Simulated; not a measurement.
Cost and result by functional for the adsorption energy of CH3 on the 1x1 (0001) surface of hexagonal WC (cut with top plane W), one in a 2x2 cell, started at the site 'bridge W-W (span 2.9 Å)', in the program (plane waves, PAW). Single points on the PBE structure, on one kind of machine; costs are rough ratios of the slab run's core time (references not counted) to the cheapest single point. r2SCAN's cost holds its higher cutoff (500 against 420 eV). Differences are taken against r2SCAN for comparison alone: no measured value is at hand, so the table doesn't rank accuracy.

Host crystal: hexagonal WC, a metal or without a clear band gap (PBE).

Slab: 32 atoms, 8.4 Å thick at the start under the adsorbate (thin: gaps and levels are the slab's own); k 6x6x1, smearing 0.1 eV, dipole-corrected; 12 atoms held, the rest relaxed; no symmetry held; no spin, no spin-orbit, no U, no dispersion correction. At the end it is bonded to 3 W. In PBE it is, or lies within 0.03 eV of, the lowest of the starts that converged. These notes are the PBE run's. Adsorption energies are against CH4(g) − ½ H2(g). A negative adsorption energy means that the adsorbate is more stable on the surface than in its reference.

```
functional                     relative cost  adsorption energy (eV)  less r2SCAN (eV)
-----------------------------  -------------  ----------------------  ----------------
RPBE                                       1                   -0.06              0.55
r2SCAN                                     2                   -0.61              0.00
PBE (the relaxed run's value)              –                   -0.41              0.20
```

The values span 0.55 eV, while the single points' costs differ by a factor of roughly 2. Differences are of unrounded values.

The program is a first-principles code.
